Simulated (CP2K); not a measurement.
**CP2K run on BaF2 (I4mm, 3 atoms in the cell): self-consistent single point**

Level of theory: PBE, GPW, DZVP-MOLOPT-SR-GTH basis, GTH-PBE potentials (GTH_POTENTIALS) (CP2K).

The input file:

```
&GLOBAL
  PROJECT bulk
  RUN_TYPE ENERGY_FORCE
  PRINT_LEVEL LOW
&END GLOBAL
&FORCE_EVAL
  METHOD Quickstep
  STRESS_TENSOR ANALYTICAL
  &DFT
    BASIS_SET_FILE_NAME BASIS_MOLOPT
    POTENTIAL_FILE_NAME GTH_POTENTIALS
    &QS
      METHOD GPW
      EPS_DEFAULT 1E-11
    &END QS
    &MGRID
      CUTOFF 550
      REL_CUTOFF 40
      NGRIDS 5
    &END MGRID
    &SCF
      SCF_GUESS ATOMIC
      EPS_SCF 1E-6
      MAX_SCF 100
      ADDED_MOS 5
      &DIAGONALIZATION
        ALGORITHM STANDARD
      &END DIAGONALIZATION
      &MIXING
        METHOD BROYDEN_MIXING
        ALPHA 0.2
        NBUFFER 10
        BETA 1.5
      &END MIXING
      &SMEAR ON
        METHOD FERMI_DIRAC
        ELECTRONIC_TEMPERATURE [K] 116.05
      &END SMEAR
    &END SCF
    &KPOINTS
      SCHEME MONKHORST-PACK 3 3 3
    &END KPOINTS
    &XC
      &XC_FUNCTIONAL PBE
      &END XC_FUNCTIONAL
    &END XC
    &PRINT
      &MO
        EIGENVALUES T
        OCCUPATION_NUMBERS T
        NDIGITS 8
        FILENAME mo
        &EACH
          QS_SCF 0
        &END EACH
        ADD_LAST NUMERIC
      &END MO
      &MULLIKEN OFF
      &END MULLIKEN
    &END PRINT
  &END DFT
  &SUBSYS
    &CELL
      A 4.37091000 0.00000000 0.00000000
      B 2.18545500 3.78531900 0.00000000
      C 2.18545500 1.26177300 3.56883300
      PERIODIC XYZ
    &END CELL
    &COORD
      Ba       0.03535629     0.02041296    -0.02886829
      F        2.18545500     1.26177300     0.89220825
      F        6.55636500     3.78531900     2.67662475
    &END COORD
    &KIND Ba
      BASIS_SET DZVP-MOLOPT-SR-GTH-q10
      POTENTIAL GTH-PBE-q10
    &END KIND
    &KIND F
      BASIS_SET DZVP-MOLOPT-SR-GTH-q7
      POTENTIAL GTH-PBE-q7
    &END KIND
  &END SUBSYS
  &PRINT
    &FORCES ON
    &END FORCES
    &STRESS_TENSOR ON
    &END STRESS_TENSOR
  &END PRINT
&END FORCE_EVAL
```

Log, with long lists cut:

```
 GLOBAL| Method name                                                        CP2K
 GLOBAL| Project name                                                       bulk
 GLOBAL| Run type                                                   ENERGY_FORCE

 TOTAL NUMBERS AND MAXIMUM NUMBERS

  Total number of            - Atomic kinds:                                   2
                             - Atoms:                                          3
                             - Shell sets:                                     3
                             - Shells:                                        16
                             - Primitive Cartesian functions:                 16
                             - Cartesian basis functions:                     43
                             - Spherical basis functions:                     40

  Maximum angular momentum of- Orbital basis functions:                        2
                             - Local part of the GTH pseudopotential:          2
                             - Non-local part of the GTH pseudopotential:      3

 SCF PARAMETERS         Density guess:                                    ATOMIC
                        max_scf:                                             100
                        max_diis:                                              4
                        eps_scf:                                        1.00E-06
                        eps_diis:                                       1.00E-01
                        eps_eigval:                                     1.00E-05
                        level_shift [a.u.]:                             0.000000
                        added MOs                                         5    0
                        Mixing method:                            BROYDEN_MIXING
                                                charge density mixing in g-space
                        Smear method:                                FERMI_DIRAC
                        Electronic temperature [K]:                        116.0
                        Electronic temperature [a.u.]:                  3.68E-04
                        Accuracy threshold:                             1.00E-10
                        No outer SCF

 Extrapolation method: initial_guess

 Number of electrons:                                                         24
 Number of occupied orbitals:                                                 12
 Number of molecular orbitals:                                                17

 Number of orbital functions:                                                 40
 Number of independent orbital functions:                                     40

 SCF WAVEFUNCTION OPTIMIZATION

  Step     Update method      Time    Convergence         Total energy    Change
     1 NoMix/Diag. 0.20E+00      -     2.12625290       -74.2466845079 -7.42E+01
     2 Broy./Diag. 0.20E+00      -     0.03172417       -70.6442070878  3.60E+00
     3 Broy./Diag. 0.20E+00      -     0.07516464       -72.6505754998 -2.01E+00
     4 Broy./Diag. 0.20E+00      -     0.01910002       -74.2395921425 -1.59E+00
     5 Broy./Diag. 0.20E+00      -     0.03074993       -73.6532931175  5.86E-01
     6 Broy./Diag. 0.20E+00      -     0.00416265       -74.2168601894 -5.64E-01
     7 Broy./Diag. 0.20E+00      -     0.00586216       -74.1610777874  5.58E-02
   [... 8 lines left out ...]
    16 Broy./Diag. 0.20E+00      -     0.00000710       -74.2273541435 -9.09E-05
    17 Broy./Diag. 0.20E+00      -     0.00001011       -74.2273769703 -2.28E-05
    18 Broy./Diag. 0.20E+00      -     0.00000144       -74.2273800463 -3.08E-06
    19 Broy./Diag. 0.20E+00      -     0.00000157       -74.2273889190 -8.87E-06
    20 Broy./Diag. 0.20E+00      -     0.00000007       -74.2273912476 -2.33E-06

  *** SCF run converged in    20 steps ***

  Electronic density on regular grids:        -23.9999999996        0.0000000004
  Core density on regular grids:               23.9999999998       -0.0000000002
  Total charge density on r-space grids:        0.0000000002
  Total charge density g-space grids:           0.0000000002

  Overlap energy of the core charge distribution:               0.00000000000000
  Self energy of the core charge distribution:               -180.86464169914757
  Core Hamiltonian energy:                                     46.63741120848967
  Hartree energy:                                              73.22782667588790
  Exchange-correlation energy:                                -13.22798743283749
  Electronic entropic energy:                                  -0.00000000000000
  Fermi energy:                                                 0.14675738462239

  Total energy:                                               -74.22739124760749
  Total energy (extrapolated to T->0):                        -74.22739124760749

 ENERGY| Total FORCE_EVAL ( QS ) energy [hartree]            -74.227392369686427

 FORCES| Atomic forces [hartree/bohr]
 FORCES|   Atom     x               y               z               |f|
 FORCES|      1 -3.23874024E-03 -1.86988830E-03  2.64455419E-03   4.58034796E-03
 FORCES|      2  2.24269946E-03  1.29480395E-03 -1.83615279E-03   3.17453543E-03
 FORCES|      3  2.24924364E-03  1.29860712E-03 -1.82757042E-03   3.17576621E-03
 FORCES| Sum     1.25320286E-03  7.23522764E-04 -1.01916901E-03
 FORCES| Total atomic force                                       1.76994578E-03

 STRESS| Analytical stress tensor [bar]
 STRESS|                        x                   y                   z
 STRESS|      x        3.79630277178E+04   4.52096008317E+01   3.17804561365E+02
 STRESS|      y        4.52096008317E+01   3.79108528223E+04   1.83487265130E+02
 STRESS|      z        3.17804561365E+02   1.83487265130E+02   3.77807901450E+04
 STRESS| 1/3 Trace                                             3.78848902284E+04
```

The run converged in 20 iterations.

The starting cell has typed, rounded lattice constants, without a prior relaxation at this level. Its lattice was rescaled by up to half a per cent. One atom was moved a little off its site on purpose. Values carry the incompleteness of an atom-centred basis. With a pressure of about 4 GPa the cell is away from its equilibrium volume at this level.

Cost on one core of a shared machine: roughly 30 s.
